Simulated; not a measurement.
## Brucite Mg(OH)2 (model structure)

Method: HSE06-D3(BJ) (PAW).

Cell: relaxed at this level.

| Property | Result |
|---|---|
| interlayer binding energy | 41.8 meV/Å² |
| layer repeat distance | 4.582 Å |
| gap between the layers | 0.599 Å |

The result took roughly 50 core-minutes.

A model structure was made by putting elements into a prototype or built by hand; here it ended with the formula and space group of a phase in our tables.
